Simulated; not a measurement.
Functionals compared on H on the 1x1 (0001) surface of beta Si3N4 (cut with top plane 4 N + 3 Si), one in a 1x1 cell, started at the site 'top N #2', in the program (plane waves, PAW). The structure was relaxed with PBE; the other rows are single points on it, each with its references at the same level. Cutoff 420 eV. The points keep PBE's geometry, so the relaxation of a polaron and the settling of charge on one site are left out.

Host crystal: beta Si3N4, with a band gap (PBE, scalar-relativistic without spin-orbit coupling).

Model: 43-atom slab, 7.8 Å thick at the start under the adsorbate (thin: gaps and levels are the slab's own), 3x3x1 mesh, Fermi-Dirac 0.01 eV, dipole correction, 21 atoms held, the rest relaxed; no symmetry held; spin-polarised, ending with about 1.0 μB a cell; orders that need a larger cell were not tried, no spin-orbit, no U, no dispersion correction. At the end it is bonded to N. In PBE it is, or lies within 0.03 eV of, the lowest of the starts that converged. These notes are the PBE run's. Adsorption energies are against ½ H2(g). A negative adsorption energy means that the adsorbate is more stable on the surface than in its reference.

```csv
functional,adsorption energy (eV),gap of the slab on its k-mesh (eV),highest filled level below the top vacuum level (eV),magnetic moment of the cell (μB),rough cost of the single point
PBE,-0.91,1.42,4.95,1.00,–
RPBE,[?],[?],[?],1.00,about 7 core-minutes (a rough figure)
```

Q: Some entries are withheld; supply them.

A: 
- RPBE, adsorption energy (eV): -0.81
- RPBE, gap of the slab on its k-mesh (eV): 1.58
- RPBE, highest filled level below the top vacuum level (eV): 4.90

The program is a code for electronic structure.
